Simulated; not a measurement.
This concerns the formation energy of ZnS (wurtzite, P6₃mc) from the elements. Reaction: S (Fddd) + Zn (hcp) → ZnS (wurtzite). A negative value means that the right-hand side lies lower. The value is per atom of the solid.

ZnS (wurtzite, P6₃mc), 4 atoms in the cell, strained: lattice held at the given values, k-point mesh 9×9×5 on the run's own vectors.
```
CELL_PARAMETERS angstrom
      3.80580     0.00000     0.00000
     -1.90290     3.29592     0.00000
      0.00000     0.00000     6.23798
ATOMIC_POSITIONS crystal
  Zn 0.33333 0.66667 0.00020
  Zn 0.66667 0.33333 0.50020
  S  0.33333 0.66667 0.37480
  S  0.66667 0.33333 0.87480
```

S (Fddd), 32 atoms in the cell, k-point mesh 4×4×4 on the run's own vectors. Conventional cell: a = 10.321 Å, b = 12.692 Å, c = 24.375 Å, α = β = γ = 90.00°.

Zn (hcp, P6₃/mmc), 2 atoms in the cell, k-point mesh 30×30×12 on the run's own vectors. Conventional cell: a = 2.618 Å, b = 2.618 Å, c = 4.803 Å, α = 90.00°, β = 90.00°, γ = 120.00°.

Computed with an electronic-structure code (plane waves, PAW), the program's default PAW set, cutoff 420 eV, 500 eV for r2SCAN. The structures are at rest with PBE+D3(BJ), within the held lattices; other levels are single points on them. HSE06 runs on coarser k-point meshes, mended by the PBE difference between the two meshes. Some cells are metallic or hold partly filled levels, where a hybrid on a coarse mesh is less sure. Neutral cells; Fermi-Dirac smearing of at most 0.10 eV in the solids, energies taken to zero width. The lattices are those relaxed with PBE+D3(BJ) or held as stated, so at other levels the solids can be strained, which adds to the spread. Larger cells are relaxed from a start prepared with the learned potential CHGNet, on a coarser mesh till forces fall under 0.03 eV/Å, which some starts already meet. A dispersion term (D3(BJ), or D4 for r2SCAN) was computed beside these levels and is taken off wherever the name lacks it. The PAW files were made for PBE and serve at the other functionals too. Space groups of crystals are read within 0.01 Å. No zero-point or thermal terms. The structures are the rest points that the relaxations reached, not proven lowest.

**Question.** What is the computed value (r2SCAN+D4)?

**Answer.** -0.99 eV/atom, for S (Fddd) + Zn (hcp) → ZnS (wurtzite).

**Question.** List the value at the remaining levels and say how far they part.

**Answer.** 
```json
[
 {"Functional": "PBE", "value (eV/atom)": "-0.84", "less r2SCAN+D4": "0.15"},
 {"Functional": "r2SCAN", "value (eV/atom)": "-0.98", "less r2SCAN+D4": "0.01"},
 {"Functional": "HSE06", "value (eV/atom)": "-0.99", "less r2SCAN+D4": "0.00"}
]
```

The levels shown span 0.15 eV/atom, from r2SCAN+D4 (-0.99) to PBE (-0.84).

The program is a first-principles code.
